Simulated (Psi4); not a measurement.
Psi4 1.11, WB97X/def2-svp: Cr(NtBu)(S)(F)(SH) (CC(C)(C)[N]=[Cr]([F])(=[S])[SH]), 19 atoms. The geometry is a generated start, not checked to be a minimum at this level.

| Property | Result |
|---|---|
| task | gradient |
| method | wb97x |
| basis | def2-svp |
| memory | 7 GB |
| scf_type | df (default) |
| guess | auto, which took SAD (default) |
| diis_max_vecs | 10 (default) |
| scf_initial_accelerator | adiis (default) |
| e_convergence | 1e-08 (default) |
| d_convergence | 1e-08 (default) |
| basis functions (reference run) | 201 |
| grid points (reference run) | 3383622 |

```xyz
19

Cr    -0.2976     0.7544     2.2536
N     -0.2779     0.2271     0.7082
C      0.0713    -0.0322    -0.6104
C     -1.1354     0.1873    -1.5396
C      1.2076     0.9518    -0.9606
C      0.5845    -1.4804    -0.7209
H     -0.8396     0.0440    -2.5752
H     -1.9266    -0.5180    -1.2962
H     -1.5163     1.1978    -1.4119
H      1.5232     0.8063    -1.9897
H      0.8577     1.9740    -0.8270
H      2.0492     0.7829    -0.2916
H      0.9543    -1.6644    -1.7252
H      1.3871    -1.6352    -0.0028
H     -0.2194    -2.1805    -0.5040
S      1.6237     1.0303     2.9550
F     -1.1952     2.1980     2.5413
S     -1.0697    -0.9861     3.4489
H     -1.7810    -1.6572     2.5482
```

Differences are taken against the run with dft_radial_points = 200, dft_spherical_points = 974, dft_pruning_scheme = none (default); no run here is proven converged. Single runs; times are not shown.

Settings tried, all else as in the reference:
- dft_radial_points = 99, dft_spherical_points = 590, dft_pruning_scheme = robust
- dft_radial_points = 35, dft_spherical_points = 110
- dft_radial_points = 99, dft_spherical_points = 590
- dft_radial_points = 25, dft_spherical_points = 50
- dft_radial_points = 150, dft_spherical_points = 770
- dft_radial_points = 50, dft_spherical_points = 194
- dft_radial_points = 99, dft_spherical_points = 590, dft_pruning_scheme = treutler
- dft_radial_points = 75 (default), dft_spherical_points = 302 (default), dft_pruning_scheme = robust
- dft_radial_points = 75 (default), dft_spherical_points = 302 (default)
- dft_radial_points = 75 (default), dft_spherical_points = 302 (default), dft_pruning_scheme = treutler
- dft_radial_points = 75 (default), dft_spherical_points = 434

Problem. Which of these stay within 10 meV/atom in energy, 100 meV/Å in forces (largest component) of the reference run?

Solution. Within it: dft_radial_points = 150, dft_spherical_points = 770; dft_radial_points = 99, dft_spherical_points = 590; dft_radial_points = 99, dft_spherical_points = 590, dft_pruning_scheme = robust; dft_radial_points = 75 (default), dft_spherical_points = 434; dft_radial_points = 75 (default), dft_spherical_points = 302 (default); dft_radial_points = 75 (default), dft_spherical_points = 302 (default), dft_pruning_scheme = robust. Outside: dft_radial_points = 50, dft_spherical_points = 194; dft_radial_points = 35, dft_spherical_points = 110; dft_radial_points = 75 (default), dft_spherical_points = 302 (default), dft_pruning_scheme = treutler; dft_radial_points = 99, dft_spherical_points = 590, dft_pruning_scheme = treutler; dft_radial_points = 25, dft_spherical_points = 50.

```
setting                                                                                                grid points  energy against the reference  difference in forces (largest component)
-----------------------------------------------------------------------------------------------------  -----------  ----------------------------  ----------------------------------------
the reference                                                                                              3383622                             —                                         —
dft_radial_points = 150, dft_spherical_points = 770                                                        2019453              +0.0070 meV/atom                                 8.3 meV/Å
dft_radial_points = 99, dft_spherical_points = 590                                                         1025568               −0.043 meV/atom                                  14 meV/Å
dft_radial_points = 99, dft_spherical_points = 590, dft_pruning_scheme = robust                             711034               −0.039 meV/atom                                  14 meV/Å
dft_radial_points = 75 (default), dft_spherical_points = 434                                                574455                −0.57 meV/atom                                  63 meV/Å
dft_radial_points = 75 (default), dft_spherical_points = 302 (default)                                      400053                −0.53 meV/atom                                  64 meV/Å
dft_radial_points = 75 (default), dft_spherical_points = 302 (default), dft_pruning_scheme = robust         271835                −0.52 meV/atom                                  65 meV/Å
dft_radial_points = 50, dft_spherical_points = 194                                                          174200                 +2.9 meV/atom                                 290 meV/Å
dft_radial_points = 35, dft_spherical_points = 110                                                           69374                  +14 meV/atom                                 300 meV/Å
dft_radial_points = 75 (default), dft_spherical_points = 302 (default), dft_pruning_scheme = treutler       216659               −0.043 meV/atom                                 340 meV/Å
dft_radial_points = 99, dft_spherical_points = 590, dft_pruning_scheme = treutler                           524530                +0.89 meV/atom                                 340 meV/Å
dft_radial_points = 25, dft_spherical_points = 50                                                            22622                  +14 meV/atom                                 520 meV/Å
```

Total energies are compared; such shifts often cancel in part in energy differences. The gradients leave out the derivatives of the grid weights. No test of the SCF solution's stability was run. The tolerance is a choice made for this comparison.
